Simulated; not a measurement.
Density of states of the (111) slab of Mo (cut from a parent of space group no. 229; 12 atoms in the cell).

```
Mo
1.0
    4.40309     0.00000     0.00000
    2.20154     3.81319     0.00000
    0.00000     0.00000    20.05860
Mo
12
Direct
  0.75000   0.75000   0.29486
  0.41667   0.41667   0.24927
  0.41667   0.41667   0.38603
  0.08333   0.08333   0.34045
  0.08333   0.08333   0.47721
  0.75000   0.75000   0.43162
  0.75000   0.75000   0.56838
  0.41667   0.41667   0.52279
  0.41667   0.41667   0.65955
  0.08333   0.08333   0.61397
  0.08333   0.08333   0.75073
  0.75000   0.75000   0.70514
```

Method of the run: PBE, PAW files (plane waves).

SCF settings: kpoints.mp_grid.grid = 7 7 1; hamiltonian.xc = pbe; hamiltonian.pseudopotentials = {kind: paw} (the program's default PAW files); scf.occupations.method = gaussian; scf.occupations.width = 0.136 eV; efield.axis = 3; efield.dipole_correction = true. Keys of the DOS step: output.dos.nscf_kmesh.grid = 11 11 1; output.dos.method = {smearing: {sigma: 0.3}} eV.

The starting cell comes from a database of computed structures (which also holds hypothetical and non-ambient phases and stackings), without a prior relaxation at this level. The slab is cut from that crystal, and its faces are unrelaxed. Its lattice was rescaled in the plane by a random factor within 2.5 % of one. Spin polarisation is off.

Total DOS (both spins), as means of the tabulated values in each energy bin; the zero is the program's Fermi level or highest filled level, and the curve is cut to this window:

```json
[
 {"E (eV)": "-7.75", "states/eV/cell": "0.00"},
 {"E (eV)": "-7.25", "states/eV/cell": "0.04"},
 {"E (eV)": "-6.75", "states/eV/cell": "0.35"},
 {"E (eV)": "-6.25", "states/eV/cell": "0.60"},
 {"E (eV)": "-5.75", "states/eV/cell": "1.19"},
 {"E (eV)": "-5.25", "states/eV/cell": "4.04"},
 {"E (eV)": "-4.75", "states/eV/cell": "9.68"},
 {"E (eV)": "-4.25", "states/eV/cell": "13.3"},
 {"E (eV)": "-3.75", "states/eV/cell": "13.0"},
 {"E (eV)": "-3.25", "states/eV/cell": "16.6"},
 {"E (eV)": "-2.75", "states/eV/cell": "17.2"},
 {"E (eV)": "-2.25", "states/eV/cell": "15.5"},
 {"E (eV)": "-1.75", "states/eV/cell": "17.2"},
 {"E (eV)": "-1.25", "states/eV/cell": "14.3"},
 {"E (eV)": "-0.75", "states/eV/cell": "10.5"},
 {"E (eV)": "-0.25", "states/eV/cell": "10.3"},
 {"E (eV)": "0.25", "states/eV/cell": "10.3"},
 {"E (eV)": "0.75", "states/eV/cell": "15.0"}
]
```

Within 0.5 eV of zero the curve averages about 10.3 states/eV/cell.

Keys are those of the program.
